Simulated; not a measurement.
# GaBiN2 (model structure, started from the ScAlN2 type, P3m1, No. 156, 4 atoms in the cell): band gap by level of theory

No measured value is used here.

```csv
level (code),value (eV),cell (Å³/atom)
LDA,0.00,15.67
PBE,0.00,15.67
r²SCAN,(withheld),16.08
r²SCAN+SOC,0.00,15.67
HSE06,0.18,15.67
```

Question: Fill in the missing entries.

Answer: 
- r²SCAN, value (eV): 0.03

Computed values are for a static lattice. Levels without +SOC have no spin–orbit coupling; where heavier elements are present it shifts gaps, mostly down, and can invert bands. A gap of zero means that the bands touch or overlap; how far they overlap is not shown.  HSE06: PBE has no gap here, and a hybrid on a coarse mesh can open a false one. HSE06: the gap is read on the k mesh or supercell of the run alone and can be too large. Values are at the PBEsol cell; r²SCAN at the level's own equilibrium cell. Cutoffs and k meshes differ between the levels. The program's density-functional and Hartree–Fock values are scalar-relativistic unless marked +SOC, with PAW data made under PBE.

A model structure was made by putting elements into a prototype or built by hand; it is no filed structure, need not be a known phase, and can be a saddle point held by its symmetry.
